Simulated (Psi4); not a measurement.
Psi4 1.11, PBE0/def2-svp: Si(CCH)2(Cl)(Me) (C#C[Si](C)(Cl)C#C), 12 atoms. The geometry is a generated start, not checked to be a minimum at this level.

```json
{
  "task": "energy",
  "method": "pbe0",
  "basis": "def2-svp",
  "memory": "3 GB",
  "maxiter": "100",
  "keys_of_the_molecule_block": "symmetry c1",
  "scf_type": "df (default)",
  "diis_max_vecs": "10 (default)",
  "e_convergence": "1e-06 (default)",
  "d_convergence": "1e-06 (default)",
  "dft_radial_points": "75 (default)",
  "dft_spherical_points": "302 (default)",
  "basis_functions": "131",
  "grid_points": "256568"
}
```

```xyz
12

C      2.8684     0.0954    -0.4564
C      1.7254    -0.0306    -0.1061
Si    -0.0166    -0.2913     0.4737
C     -0.9927    -1.3370    -0.7788
Cl     0.0421    -1.2178     2.2899
C     -0.8044     1.3742     0.6822
C     -1.3236     2.4485     0.8274
H      3.8638     0.2219    -0.7731
H     -0.5407    -2.3154    -0.9154
H     -2.0176    -1.4889    -0.4501
H     -1.0247    -0.8476    -1.7475
H     -1.7796     3.3886     0.9542
```

With the defaults (diis = true, scf_initial_accelerator = adiis, damping_percentage = 0, guess = auto, which took SAD, level_shift = 0, level_shift_cutoff = 0.01, soscf = false, soscf_start_convergence = 0.01) it converges in 8 SCF iterations. One run each on 2 threads, with these changes:
- guess = gwh
- guess = modhuckel
- diis = false, scf_initial_accelerator = none, damping_percentage = 60
- guess = sapgau
- scf_initial_accelerator = none
- guess = huckel
- level_shift = 0.1, level_shift_cutoff = 0.001
- soscf = true, soscf_start_convergence = 0.001
- damping_percentage = 20

### Question
Name the settings that don't reach the solution of the defaults.

### Answer
No convergence: diis = false, scf_initial_accelerator = none, damping_percentage = 60 (the run ends without SCF convergence in 100 iterations). The rest reach the solution of the defaults.

```json
[
 {"setting": "soscf = true, soscf_start_convergence = 0.001", "SCF iterations": "7", "JK calls": "18", "end": "same solution"},
 {"setting": "the defaults", "SCF iterations": "8", "JK calls": "9", "end": "same solution"},
 {"setting": "level_shift = 0.1, level_shift_cutoff = 0.001", "SCF iterations": "8", "JK calls": "9", "end": "same solution"},
 {"setting": "scf_initial_accelerator = none", "SCF iterations": "8", "JK calls": "9", "end": "same solution"},
 {"setting": "guess = sapgau", "SCF iterations": "10", "JK calls": "10", "end": "same solution"},
 {"setting": "guess = huckel", "SCF iterations": "11", "JK calls": "32", "end": "same solution"},
 {"setting": "guess = modhuckel", "SCF iterations": "11", "JK calls": "32", "end": "same solution"},
 {"setting": "guess = gwh", "SCF iterations": "15", "JK calls": "15", "end": "same solution"},
 {"setting": "damping_percentage = 20", "SCF iterations": "19", "JK calls": "20", "end": "same solution"},
 {"setting": "diis = false, scf_initial_accelerator = none, damping_percentage = 60", "SCF iterations": "100", "JK calls": "101", "end": "no convergence"}
]
```

An SOSCF iteration holds several JK calls; a Hückel guess adds calls on atoms.
